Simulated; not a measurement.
Take Ba in the bcc (W type) structure (space group Im-3m, No. 229; a = 5.069 Å) as the base.

The other end (x = 1) is Ca in the bcc (W type) structure (space group Im-3m, No. 229; a model cell): 43.32 Å³/atom, gap zero; this end may not be an ambient phase.

Method: r2SCAN, spin-orbit coupling left out.

Before the change:

```
Item                Value
---------------  --------
Volume per atom  65.11 Å³
```

Now apply this change: a fraction x = 0.667 of the Ba sites is given to Ca, ordered in a cell of 3 atoms (starting symmetry I4/mmm) and fully relaxed.

Starting cell:

```
BaCa2
1.0
    0.00000    -4.65957     0.00000
    0.00000     0.00000    -4.65957
    6.98935     2.32978     2.32978
Ba Ca
1 2
Direct
  0.00000   0.00000   0.00000
  0.33333   0.33333   0.66667
  0.66667   0.66667   0.33333
```

### Question
What does the calculation give for the mixing energy and volume per atom after the change?

### Answer
The mixing energy amounts to +0.03 eV/atom (to 0.01 eV only: unlike meshes or grids); the volume per atom decreases by 14.38 Å³ (65.11 Å³ → 50.73 Å³).

Each cell is one ordered arrangement of few atoms, which overstates ordering effects compared with a random alloy. No phonon test of stability was made. This is not the structure that Ca has at room temperature and ambient pressure.
